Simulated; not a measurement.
The reference is NbN in the rock salt structure (space group Fm-3m, No. 225; a = 4.4221 Å; relaxed with 0.1 eV smearing). Axes: x, y, z lie along the cube axes.

The values are results of plane-wave PAW DFT at the PBE level (unnamed code 420 eV), without spin-orbit coupling, not measurements.

Now apply this change: every lattice vector is shortened by 1.90 %; the atoms relax in the strained cell.

Stress of the strained cell less that of the base (GPa, compression positive):
```
   20.0     0.0     0.0
    0.0    20.0     0.0
    0.0     0.0    20.0
```

Problem. Which secant stiffness values (nonlinear terms included at this strain) does this give?

Solution. With ΔP the rise in pressure (compression positive), B = −ΔP/(ΔV/V₀) with ΔV/V₀ = -0.0559: B ≈ 360 GPa.

As a check, the harmonic strain energy ½ V₀ σ:ε is 38 meV/atom; the computed energy rise is 36 meV/atom.

Relaxations can't break the symmetry they start with, and stability was not tested.
